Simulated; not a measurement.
Phonon-limited resistivity of ScAl3 (I4/mmm) against temperature in μΩ·cm, PBEsol, DFPT electron-phonon coupling, linearised Boltzmann equation, harmonic crystal at a fixed cell. x, y and z are the axes of this cell:
```yaml
crystal:
  lattice:
    - [-1.99403, 1.99403, 4.37658]
    - [1.99403, -1.99403, 4.37658]
    - [1.99403, 1.99403, -4.37658]
  atoms:
    - { symbol: Sc, position: [0.00000, 0.00000, 0.00000] }
    - { symbol: Al, position: [0.75000, 0.25000, 0.50000] }
    - { symbol: Al, position: [0.25000, 0.75000, 0.50000] }
    - { symbol: Al, position: [0.50000, 0.50000, 0.00000] }
```

```
T      ρ (x, y)  ρ (z)
-----  --------  -----
50 K       0.22  0.158
77 K       0.95   0.72
100 K      1.92   1.47
150 K         ?    3.4
200 K       7.0    5.3
250 K       9.5    7.2
273 K      10.6    8.0
300 K         ?    9.0
350 K      14.3   10.7
400 K      16.6      ?
500 K        21   15.9
600 K        26   19.4
```

**Question.** Some entries are withheld; supply them.

**Answer.** 
- 150 K, ρ (x, y): 4.4
- 300 K, ρ (x, y): 11.9
- 400 K, ρ (z): 12.5

A metal at this level (no band gap). Only scattering by harmonic phonons is included (no impurities, grain boundaries, electron-electron scattering or thermal expansion). Spin-orbit coupling is left out. The run warned that the eigensolver left some states short of its tolerance. Halving the electron mesh (20x20x20) moves the resistivity by up to 6 %. Smearing 0.20 eV; phonons on a 5x5x5 q mesh, which this run doesn't test and which matters most at low temperature.

Computed structure with no diffraction record at hand here (it may be known, metastable or hypothetical): ScAl3 (I4/mmm).
